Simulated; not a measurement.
The reference is Ge (space group P6_3/mmc, No. 194; a = 4.061 Å, c = 6.691 Å; a cell from a computed database, its experimental status unchecked). Axes: x lies along a and z along c of the hexagonal cell.

(Cell as relaxed with PBE.)

Levels (PAW, earlier PAW set): PBE (420 eV, no spin-orbit coupling); r2SCAN (500 eV, spin-orbit coupling left out).

Each level relaxes its own structure.

```csv
base,PBE,r2SCAN
volume per atom,23.89 Å³,22.80 Å³
lattice parameter a,4.061 Å,3.995 Å
band gap,zero,0.10 eV
```

It is then changed as follows: strain tensor (xx, yy, zz, yz, xz, xy) = (+1.04, −0.88, −0.91, +1.18, +1.84, −0.55) %, atoms relaxed at fixed cell.

```tsv
quantity	PBE	r2SCAN
largest internal atomic displacement	0.014 Å	0.014 Å
energy relative to the base (free energy F)	+7.7 meV/atom	+9.1 meV/atom
pressure (mean of the normal stresses, compression positive)	0.5 GPa	0.6 GPa
shortest interatomic distance	2.471 Å	2.432 Å
band gap	zero	zero
```

PBE's energy relative to the base lies 1.4 meV/atom below r2SCAN's; PBE's shortest interatomic distance lies 0.039 Å above r2SCAN's (1.6 %); the two agree on the largest internal atomic displacement and band gap. Neither level is exact; r2SCAN is the comparison here, not a measurement.

The mesh was chosen for an insulator and is coarse for the gapless case. Whether these cells are dynamically stable was not tested. This is not the structure that Ge has at room temperature and ambient pressure. The zero or small gap of Ge can change with the level of theory.
